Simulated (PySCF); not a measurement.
PySCF 2.14.0, PBE/def2-svp, df: triethylamine (CCN(CC)CC), 22 atoms. The geometry is a generated start, not checked to be a minimum at this level.

```json
{
 "task": "energy",
 "method": "pbe",
 "basis": "def2-svp",
 "two_electron_scheme": "density fitting",
 "mol.max_memory": "3000 MB",
 "mf.max_cycle": "100",
 "mf.init_guess": "minao (default)",
 "mf.DIIS": "CDIIS (default)",
 "mf.conv_tol": "1e-09 (default)",
 "mf.grids.level": "3 (default)",
 "basis_functions": "173",
 "grid_points": "245736"
}
```

```xyz
22

C     -1.6218     2.0198    -0.0649
C     -0.5382     1.2207    -0.7811
N      0.2776     0.4239     0.1207
C     -0.4649    -0.5372     0.9220
C     -1.1602    -1.6738     0.1641
C      1.4265    -0.1295    -0.5773
C      2.4414    -0.7780     0.3574
H     -1.1937     2.5474     0.7844
H     -2.0436     2.7501    -0.7531
H     -2.4292     1.3817     0.2847
H     -0.9990     0.6102    -1.5780
H      0.1397     1.9289    -1.2689
H      0.2341    -0.9592     1.6444
H     -1.2112     0.0218     1.4899
H     -0.4389    -2.2769    -0.3825
H     -1.8914    -1.2837    -0.5397
H     -1.6772    -2.3178     0.8711
H      1.1333    -0.8520    -1.3609
H      1.9157     0.7090    -1.0827
H      2.0780    -1.7236     0.7533
H      3.3620    -0.9732    -0.1884
H      2.6610    -0.1086     1.1854
```

One run each on 2 threads, 1 BLAS thread. Values of diis_space tried: 3, 5, 8 (default), 12, 20.

Q: How does the count of Fock builds change with diis_space, and where is it least?

A: Fewest Fock builds, within one of each other: 5 with 13, 8 (default) with 12, 12 with 12, 20 with 12. The count rises to 18 at 3. All converge to one solution.

```
diis_space   Fock builds            end
-----------  -----------  -------------
3                     18  same solution
5                     13  same solution
8 (default)           12  same solution
12                    12  same solution
20                    12  same solution
```
